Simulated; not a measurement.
**wurtzite ZnS (P6_3mc): a fit under hydrostatic pressure (both signs)**

Cell and atoms relaxed with PBEsol to each stress σ (compression positive); gaps by PBEsol with spin-orbit coupling, rigid bands (plane waves, PAW). Unloaded cell: a = 3.782 Å, b = 3.782 Å, c = 6.208 Å, α = 90.00°, β = 90.00°, γ = 120.00°.

```
σ (GPa)  ln(V/V₀) (%)  gap (eV)
-------  ------------  --------
0                   0     2.136
-2.00            2.71     2.019
5.00            -5.63     2.381
10.00          -10.18     2.580
```

**Question.** Fit E_g = 2.136 eV + aσ + bσ² and ε = cσ + dσ² to the loaded rows by least squares.

**Answer.** a = 0.0549 eV/GPa, b = -0.00105 eV/GPa²; c = -1.27 %/GPa, d = 0.0250 %/GPa².

**Question.** One run was withheld, at σ = 2.00 GPa. Predict its gap and its ln(V/V₀), then set them beside the run.

**Answer.** E_g = 2.136 + (0.0549)(2.00) + (-0.00105)(2.00)² = 2.242 eV and ε = (-1.27)(2.00) + (0.0250)(2.00)² = -2.44 %. The run gave 2.241 eV and -2.42 %, misses of 0.001 eV and 0.02 percentage points.

Gaps are resolved to about 0.01 eV; third decimals are kept for the arithmetic. Every relaxation keeps the wurtzite phase (space group P6_3mc under this load), so a transition, a distortion that breaks the symmetry or fracture can't show.

ZnS (P6_3mc) is not the form stable at room temperature and pressure; it is a metastable, high-pressure, high- or low-temperature or hypothetical form.
